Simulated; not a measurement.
Input and output of a dielectric-response calculation for CdHOF (P2_1, 8 atoms in the cell).

Level of theory: LDA (PW92), default PAW files made with PBE (plane waves).

```xyz
8
Lattice="3.5520 0.0000 0.0000 0.0000 4.8689 0.0000 -0.0082 0.0000 5.6561" Properties=species:S:1:pos:R:3 pbc="T T T"
Cd     2.6501     3.6737     4.1480
Cd     0.8938     1.2393     1.5081
H      2.6607     3.3312     1.5407
H      0.8831     0.8967     4.1154
O      0.8764     0.1049     3.5050
O      2.6674     2.5394     2.1511
F      0.8767     2.3359     5.0577
F      2.6672     4.7703     0.5984
```

Reference input (self-consistent single point, DFT, LDA (PW92), plane waves, default PAW files made with PBE): basis.ecutwfc = 30.9 Ry; kpoints.mp_grid.grid = 7 5 5; hamiltonian.xc = lda; hamiltonian.pseudopotentials = {kind: paw} (the program's default PAW files); scf.occupations.method = fixed. This run's input differs from it in these lines:

Input:
```diff
@@ -15,3 +15,3 @@
 basis:
-  ecutwfc: 30.9 Ry
+  ecutwfc: 40.1 Ry
 kpoints:
@@ -23,6 +23,3 @@
   occupations: { method: fixed }
-output:
-  forces: true
-  eigenvalues: true
-  stress: true
+dielectric: {}
```

Log, with long lists cut:

```
SCF iter   1: F=—  HF=-18966.331853 eV  |F-HF|=—  |Δ(HF+E_count)|=         —  Δρ=1.89e-2  dr2=2.71e-1  ethr=1.77e-3  ⟨swp⟩=4.9  Hψ=11622  notcnv=0  defer=528
all-band conjugate gradients solve this SCF's bands
preconditioner: auto → Resta (q_TF=auto, 2.568 Å⁻¹)
SCF iter   2: F=—  HF=-18966.258483 eV  |F-HF|=—  |Δ(HF+E_count)|=   7.34e-2  Δρ=5.76e-3  dr2=1.36e-2  ethr=3.98e-4  ⟨swp⟩=2.0  Hψ=6864  notcnv=0  defer=528
   [... lines left out ...]
SCF iter   7: F=—  HF=-18966.253176 eV  |F-HF|=—  |Δ(HF+E_count)|=   8.83e-7  Δρ=1.83e-5  dr2=4.00e-7  ethr=1.44e-8  ⟨swp⟩=2.8  Hψ=5313  notcnv=0  defer=304
SCF iter   8: F=—  HF=-18966.253184 eV  |F-HF|=—  |Δ(HF+E_count)|=   8.01e-6  Δρ=5.04e-6  dr2=2.36e-8  ethr=5.89e-10  ⟨swp⟩=2.0  Hψ=5049  notcnv=0  defer=304
SCF iter   9: F=—  HF=-18966.253184 eV  |F-HF|=—  |Δ(HF+E_count)|=   3.56e-9  Δρ=8.80e-7  dr2=8.21e-10  ethr=3.48e-11  ⟨swp⟩=2.0  Hψ=5402  notcnv=0  defer=304
SCF iter  10: F=-18966.253184 eV  HF=-18966.253184 eV  |F-HF|=7.28e-12  |Δ(HF+E_count)|=  2.62e-10  Δρ=2.01e-7  dr2=4.22e-11  ethr=1.00e-12  ⟨swp⟩=8.8  Hψ=13525  notcnv=0
SCF 1 converged in 10 iterations: F = -18966.253184 eV  dr2 = 4.22e-11
DFPT response loops at Γ: preconditioner auto → Resta (q_TF=auto, 2.568 Å⁻¹)  ε∞=6.2 (no band partly filled) …
── the response to a field inside a basis, on 8×6×6 k-points: an SCF that follows is theirs, and a resumed run solves both again ──
Crystal: 8 atoms, lattice volume = 97.820 Å³
Bands: 35, of which v1, the nominal top of the filled ones, is band 34 counted from 1 (33 counted from 0)
k-points: 72 of 288 (time reversal used)
Initial density: handed on by an earlier stage of this run
Initial wavefunctions: pseudopotential atomic-orbital guess (no wavefunctions were taken with the density)
Eigensolver: Dense (72 Hₖ)
   [... lines left out ...]
Free energy (F): -18966.253184 eV
Fermi energy:    4.896198 eV
   [... lines left out ...]
         0.00011    0.26664   -1.47795
    site 7:
        -1.12936   -0.00043    0.00136
        -0.00079   -1.38956   -0.08371
         0.00011   -0.26664   -1.47795
  Z* charge neutrality: 8.151e-3 e pre-enforcement
  solved inside a basis spanned on kpoints, on 8×6×6 k-points, its susceptibility summed on 12×8×8: ε∞ is read to err by 1.0e-2, Z* by 2.3e-2 e (field_mesh …
```

The run held two self-consistent solutions, the second on the response's own k-points, which took 15 iterations in all (10 for the first). 

Summary of the result:
* **Free energy E − TS (on the zero of these files)**: -18966.2532 eV
* **Top of the valence band (on the code's own zero)**: 4.90 eV
* **Gap on the k-point mesh**: 1.58 eV
* **ε∞ at this k-point mesh, which may be far from converged in small-gap cells (xx, yy, zz)**: 3.43, 3.17, 3.26
* **Born charges at this mesh (mean of the diagonal, e)**: Cd 2.36, Cd 2.36, H 0.50, H 0.50, O -1.53, O -1.53, F -1.33, F -1.33

The starting cell comes from a database of computed structures (which also holds hypothetical and non-ambient phases and stackings), without a prior relaxation at this level. Its lattice was rescaled by up to half a per cent.

Cost on one core of a shared machine: roughly 7 min.
